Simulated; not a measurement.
Y_Nb in ferroelectric LiNbO3: one set of geometries, relaxed with PBE, evaluated (PAW, plane waves to 420 eV, 500 eV under r2SCAN) with PBE, r2SCAN.

Set-up: 120-site cell; 2×2×2 Γ-centred k-points; start: the Nb site; charged states image-corrected; energies good to tenths of an eV; flagged in the runs: a host whose relaxation on this sampling wasn't shown to rest, a strain field that reaches the edge of the cell.

```tsv
quantity	PBE	r2SCAN
host gap (eV)	3.53	(withheld)
ε(−1/−2) above the VBM (eV)	0.27	(withheld)
largest moment on one atom at charge +1 (μB)	0.42	(withheld)
largest moment on one atom at charge −1 (μB)	0.41	(withheld)
```

Task: Given the lower rungs, what does r2SCAN give?

Result: 
- host gap (eV), r2SCAN: 3.94
- ε(−1/−2) above the VBM (eV), r2SCAN: 0.51
- largest moment on one atom at charge +1 (μB), r2SCAN: 0.48
- largest moment on one atom at charge −1 (μB), r2SCAN: 0.47

The program is a quantum-chemistry and plane-wave code.
